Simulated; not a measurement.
For cubic perovskite RbCdF3, PBEsol (PAW) gives:

- lattice constant a: 4.411 Å
- bulk modulus: 62.3 GPa
- cohesive energy: 3.65 eV/atom
- band gap: 3.05 eV

Problem. What does HSE06 (plane waves, PAW) give for the same quantities?

Solution. 
- lattice constant a: 4.445 Å (increases by 0.8 %)
- bulk modulus: 59.8 GPa (shrinks by 4.0 %)
- cohesive energy: 3.35 eV/atom (drops by 0.30 eV/atom)
- band gap: 5.21 eV (goes up by 2.16 eV)

Changes are worked out from the printed values.

Unless a cell is named, each level is at its own relaxed cell (PBEsol 17.16, HSE06 17.57 Å³/atom).

Levels without +SOC have no spin–orbit coupling; where heavier elements are present it shifts gaps, mostly down, and can invert bands. Density-functional gaps are differences of (generalised) Kohn–Sham levels.

Caveats: the relaxation could not lower the start's symmetry, so the cell can be a saddle point above a distorted one (PBEsol, HSE06). The program's density-functional and Hartree–Fock values are scalar-relativistic unless marked +SOC, with PAW data made under PBE.
